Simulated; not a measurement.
The reference is CsSnI3 in the cubic perovskite structure (space group Pm-3m, No. 221; a = 6.271 Å). Axes: x, y, z lie along the cube axes.

The values are results of PBE (plane waves to 420 eV, PAW, spin-orbit coupling left out), not measurements.

Before the change:

The band gap comes out as 0.45 eV, the pressure is 0.11 GPa and the hole mass is 0.048 mₑ (at R).

One thing is altered: a pure shear with ε_xy = ε_yx = 0.0200; the atoms relax in the strained cell.

Problem. What happens to the energy relative to the base?

Solution. The energy grows by 1.1 meV/atom.

Problem. Predict the new band gap.

Solution. The band gap decreases by 0.03 eV to 0.42 eV.

Problem. What happens to the pressure?

Solution. The pressure (mean of the normal stresses, compression positive) is still 0.11 GPa.

Problem. What happens to the hole mass?

Solution. The hole mass remains 0.048 mₑ (at R).

With I present, leaving out spin-orbit coupling can change the band edges. Effective masses come from finite differences of ±0.01 Å⁻¹. Stability against distortions was not tested. Many cubic perovskites are stable only at high temperature; tilts and polar distortions were not tested.

The program is a code for electronic structure.
